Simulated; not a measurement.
System: Ti3GeC2 (P6₃/mmc, No. 194; structure not from a measured cell). Method: r²SCAN (plane waves, PAW).

Numerical settings: plane-wave cutoff 600 eV, 24×24×4 k mesh (along the axes of the cell as run), Fermi–Dirac smearing of 0.047 eV width (chosen automatically), no spin polarisation, scalar-relativistic PAW data made under PBE.

Computed at the level's own relaxed cell.

Hill averages of the elastic tensor: K = 187.2 GPa, G = 140.1 GPa. Volume 12.273 Å³/atom, mean atomic mass 40.044 u.

Task: Work out the density, the sound velocities of a polycrystal and the elastic Debye temperature at this level.

Result: ρ = 1.66054 × 40.044/12.273 = 5.418 g/cm³. v_l = √[(K + 4G/3)/ρ] = 8.308 km/s and v_t = √(G/ρ) = 5.085 km/s. The mean follows from 3/v_m³ = 1/v_l³ + 2/v_t³: v_m = 5.614 km/s. Θ_D = (ħ/k_B) v_m (6π²/V)^(1/3) = 76.38 K Å s/km × 5.614 × 1.6898 Å⁻¹ = 725 K, counting all atoms of the cell.

Note: the relaxation could not lower the start's symmetry, so the cell can be a saddle point above a distorted one.

The program is a quantum-chemistry and plane-wave code.
